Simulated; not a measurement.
Cost and result by functional for the surface energy, mean of two unlike faces, of the (101) surface of TaAs in its 1x1 cell (cut with top plane As, bottom plane As), outermost plane spacing 1.10 Å in the ideal cut, in the program (plane waves, PAW). Single points on the PBE structure, on one kind of machine; costs are rough ratios of the slab run's core time (references not counted) to the cheapest single point. r2SCAN's cost holds its higher cutoff (500 against 420 eV). Differences are taken against r2SCAN for comparison alone: no measured value is at hand, so the table doesn't rank accuracy.

Slab: 16 atoms, As8Ta8, 12.5 Å thick at the start; k 11x6x1, smearing 0.1 eV, dipole-corrected; all atoms relaxed; held to the part of the start's symmetry that mesh and held atoms allow; no spin, no spin-orbit, no U. These notes are the PBE run's.

```tsv
functional	relative cost	surface energy, mean of two unlike faces, (J/m²)	less r2SCAN (J/m²)
RPBE	1	1.96	-0.40
PBEsol	1	2.49	0.13
LDA	1	2.63	0.27
r2SCAN	2	2.36	0.00
PBE (the relaxed run's value)	–	2.17	-0.19
```

The values span 0.67 J/m², while the single points' costs differ by a factor of roughly 2. Differences are of unrounded values.

The program is a code for electronic structure.
